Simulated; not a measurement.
Surface energy of faces of hcp Mg in PBE and in r2SCAN, in the program (plane waves, PAW). Symmetric slabs relaxed with PBE from ideal cuts in 1x1 cells (the lowest computed cut and spin start of each face; real faces may reconstruct in larger cells); r2SCAN values are single points on them, with the bulk at the same level. No spin-orbit coupling, no U.

```tsv
face	PBE (J/m²)	r2SCAN (J/m²)
(0001)	0.53	0.60
(10-10)	0.63	0.69
(10-11)	0.66	0.73
(10-12)	0.72	0.80
(11-20)	0.73	?
(11-21)	0.75	0.85
(11-22)	0.72	0.82
(20-21)	0.64	0.71
(21-30)	0.70	0.78
```

Question: Fit a straight line y = a·x + b by least squares to the 8 complete rows (x: PBE (J/m²); y: r2SCAN (J/m²)).

Answer: the means are x̄ = 0.6687 and ȳ = 0.7475; Σ(x − x̄)² = 0.034487 and Σ(x − x̄)(y − ȳ) = 0.039675, so a = 1.150 and b = ȳ − a·x̄ = -0.022. The largest residual is 0.014.

Question: What does the line predict for the withheld row, (11-20), and what did the calculation give?

Answer: the line gives 0.82; the calculation gave 0.82, a miss of 0.00, of the size of the fitted rows' scatter and rounding.

The program is an electronic-structure code.
